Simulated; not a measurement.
GePd2 (P-62m, No. 189; cell taken from a computed entry) was calculated with PBE (PAW).

Run with plane-wave cutoff 500 eV, scalar-relativistic PAW data made under PBE.

Computed at the level's own relaxed cell.

### Question
Predict the equilibrium volume per atom, equilibrium lattice constant a and lattice parameter c.

### Answer

equilibrium volume per atom: 15.42 Å³/atom
equilibrium lattice constant a: 6.780 Å
lattice parameter c: 3.485 Å

Note: the relaxation could not lower the start's symmetry, so the cell can be a saddle point above a distorted one.

Computed values are for the static lattice.

The result took around 8 core-minutes (rough).
